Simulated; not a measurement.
The parent structure is Cd in the hcp (Mg type) structure (space group P6_3/mmc, No. 194; a = 3.0161 Å, c = 5.8191 Å).

The other end (x = 1) is Be in the hcp (Mg type) structure (space group P6_3/mmc, No. 194): 7.91 Å³/atom, gap zero.

The values are results of PBE (PAW; 420 eV plane waves; without spin-orbit coupling), not measurements.

Be replaces a fraction x of Cd; each row is one arrangement (x, atoms in the cell, starting space group or random), fully relaxed.

Here Be replaces three quarters of the Cd (x(Be) = 0.75, 4 atoms, Pmm2). Results:

```json
[
 {"quantity": "mixing energy (to 0.01 eV only: unlike meshes or grids)", "base": "–", "after": "+0.38 eV/atom"},
 {"quantity": "deviation of the volume from the linear (Vegard-type) interpolation", "base": "–", "after": "+1.9 %"},
 {"quantity": "shortest interatomic distance", "base": "3.016 Å", "after": "2.165 Å"}
]
```

For comparison, the deviation of the volume from the linear interpolation in other runs: x(Be) = 0.75, 8 atoms, Pmmn gives +1.3 %; x(Be) = 0.5, 8 atoms, Pmm2 gives +4.4 %; x(Be) = 0.375, 8 atoms, P3m1 gives +1.3 %.

These are small ordered cells, not random alloys; other orderings at the same x differ. No phonon test of stability was made. Pure Be stays hcp, with a smaller c/a than Cd. Under x(Be) = 0.75, 4 atoms, Pmm2, x(Be) = 0.75, 8 atoms, Pmmn and x(Be) = 0.5, 8 atoms, Pmm2 the cell changed shape so far that it is another structure.
